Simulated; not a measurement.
# By hand: formation energy of PdTe (Cmcm) from the elements

We look at the formation energy of PdTe (Cmcm) from the elements. Reaction: Te (P3₁21) + Pd (fcc) → PdTe (Cmcm). Negative: the products are lower in energy. The value is per atom of the solid.

PdTe (Cmcm), 4 atoms in the cell; this is a structure built by hand that this text hasn't matched to a measured one; metallic (partly filled levels) with PBE. Conventional cell: a = 3.7739 Å, b = 10.3881 Å, c = 4.0886 Å, α = β = γ = 90.00°.

The program with PAW potentials; structures come from PBE+D3(BJ) relaxations, nuclei static, no net charge. The program runs with its default PAW set. Other levels take these structures. The lattices are those relaxed with PBE+D3(BJ), so at other levels the solids can be strained, which adds to the spread. The runs are scalar-relativistic, without spin-orbit coupling.

Total energies of the cells in eV, at zero smearing width. They compare only within one column; the weights balance every element.

| cell | atoms | weight | PBE+D3(BJ) | RPBE |
|---|---|---|---|---|
| PdTe (Cmcm) | 4 | +3/2 | -27908.96746 | -27939.55111 |
| Te (P3₁21) | 3 | −1 | -20941.18671 | -20966.31720 |
| Pd (fcc) | 1 | −3 | -6973.50924 | -6980.54038 |

PBE+D3(BJ): 3/2 × (-27908.96746) − (-20941.18671) − 3 × (-6973.50924) = -1.737 eV; dividing by 6 atoms gives -0.29 eV/atom.

RPBE: 3/2 × (-27939.55111) − (-20966.31720) − 3 × (-6980.54038) = -1.388 eV; dividing by 6 atoms gives -0.23 eV/atom.

What follows from the PBE+D3(BJ) value: A formula unit of PdTe has 2 atoms, so it forms with -0.2895 × 2 = -0.579 eV, or -55.9 kJ/mol at 96.485 kJ/mol per eV.
